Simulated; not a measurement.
Take WSi2 (space group I4/mmm, No. 139; a = 3.2289 Å, c = 7.8697 Å; relaxed with 0.1 eV smearing) as the base. Axes: x, y, z lie along a, b, c of the conventional cell.

Level of theory: PBE (plane waves to 420 eV, PAW, without spin-orbit coupling).

Before the change:

| Item | Value |
|---|---|
| Shortest interatomic distance | 2.605 Å |
| Pressure | 0.0 GPa |

The change: the cell is stretched by 3.00 % along x with no lateral relaxation; the atoms relax in the strained cell.

Problem. What does the calculation give for the shortest interatomic distance after the change?

Solution. The shortest interatomic distance decreases by 0.0074 Å, from 2.605 Å to 2.597 Å.

Problem. How does this affect the pressure?

Solution. The pressure (mean of the normal stresses, compression positive) goes from zero to -5.7 GPa.

No phonon test of stability was made. All final runs are without spin polarisation.

The program is a quantum-chemistry and plane-wave code.
